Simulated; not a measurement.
Start from ScIr$_{3}$ in the Cu3Au type structure (space group Pm-3m, No. 221; a = 3.897 Å; a cell from a computed database, its experimental status unchecked; relaxed with 0.1 eV smearing). Axes: x, y, z lie along the cube axes.

It is then changed as follows: a pure shear with ε_xy = ε_yx = -0.0257, atoms relaxed at fixed cell.

Levels (PAW): PBEsol (420 eV, without spin-orbit coupling); PBEsol+SOC (420 eV, spin-orbit coupling included).

The geometry is relaxed with PBEsol.

| Property | Value |
|---|---|
| PBEsol pressure | 0.9 GPa |

With PBEsol+SOC at the same geometry, the pressure goes up by 0.26 GPa to 1.1 GPa.

Single points use the geometry relaxed with PBEsol. The spin-orbit shifts are approximate. The cells carry an imposed strain or load. No phonon test of stability was made. The runs without spin-orbit coupling are not spin-polarised.
